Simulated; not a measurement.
Here is the system:

```
CELL_PARAMETERS angstrom
      0.04710     2.57820     2.55781
      2.58930    -0.00400     2.60891
      2.54013     2.58014     0.04517
ATOMIC_POSITIONS crystal
  Se 0.75217 0.74778 0.75197
  Be 0.99783 0.00222 0.99803
```

No spin polarisation.

Calculations: Kohn–Sham DFT with the r2SCAN functional, run with PAW and 500 eV plane waves, spin-orbit coupling left out. k-mesh 11×11×11 (Γ-centred); smearing 0.05 eV (Fermi–Dirac).

**Question.** What is the computed gap character?

**Answer.** Indirect, Γ → U.

**Question.** What is the computed band gap?

**Answer.** 2.82 eV.

**Question.** Predict the smallest direct gap.

**Answer.** 4.82 eV.

The cells carry an imposed strain or load. No phonon test of stability was made. The cell was made from BeSe in the zinc blende structure (space group F-43m, No. 216) by this change: strain tensor (xx, yy, zz, yz, xz, xy) = (−1.54, +0.01, −0.78, −0.12, +1.87, −0.04) %.
